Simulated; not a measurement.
**AlN: response to strain**

The parent structure is AlN in the wurtzite structure (space group P6_3mc, No. 186; a = 3.130 Å, c = 5.018 Å). Axes: x lies along a and z along c of the hexagonal cell.

Strains are applied to the cell and any free atomic positions relax.

Method: PBE/PAW, without spin-orbit coupling.

Notes on the quantities. energy relative to the base: free energy F.

| case | energy relative to the base | shortest interatomic distance | band gap |
|---|---|---|---|
| base | 0 meV/atom | 190.2 pm | 4.03 eV |
| tensor shear ε_xz = +1.00 % | +1.5 meV/atom | 189.8 pm | 4.01 eV |
| tensor shear ε_xz = +1.67 % | +4.1 meV/atom | 189.6 pm | 3.98 eV |
| tensor shear ε_xz = +2.00 % | +5.9 meV/atom | 189.5 pm | 3.96 eV |
| tensor shear ε_xz = +0.67 % | … | … | 4.02 eV |
| tensor shear ε_xz = +1.33 % | +2.6 meV/atom | 189.7 pm | … |
| tensor shear ε_xz = +0.33 % | +0.2 meV/atom | 190.1 pm | 4.03 eV |

### Question
Complete the table.

### Answer

- tensor shear ε_xz = +0.67 %, energy relative to the base: +0.7 meV/atom
- tensor shear ε_xz = +0.67 %, shortest interatomic distance: 190.0 pm
- tensor shear ε_xz = +1.33 %, band gap: 4.00 eV

Whether these cells are dynamically stable was not tested.
